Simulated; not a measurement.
## CaO: pressure series

Start from CaO in the rock salt structure (space group Fm-3m, No. 225; a = 4.767 Å).

Cell and atoms are relaxed at each pressure.

Levels (PAW): PBEsol (420 eV, no spin-orbit coupling); HSE06 (420 eV, scalar-relativistic without spin-orbit coupling).

Band gaps by level, all at the geometries relaxed with PBEsol:

```csv
case,PBEsol,HSE06
base,3.54 eV,5.31 eV
pressure −2 GPa,3.55 eV,5.31 eV
pressure −1 GPa,3.55 eV,5.31 eV
pressure 0.3 GPa,3.54 eV,5.31 eV
pressure 0.7 GPa,3.54 eV,5.31 eV
pressure 3 GPa,3.53 eV,5.31 eV
pressure 7.5 GPa,3.51 eV,5.29 eV
pressure 10 GPa,3.49 eV,5.28 eV
```

Single points use the geometry relaxed with PBEsol. The hybrid gap comes from the SCF mesh plus the semilocal run's edge points and a few special points and is an upper bound. Load acts through the strain it causes; cell and atoms are relaxed under it. No phonon test of stability was made. No other phases were tried under pressure. The base started in Cmce and relaxed to Fm-3m at this level.
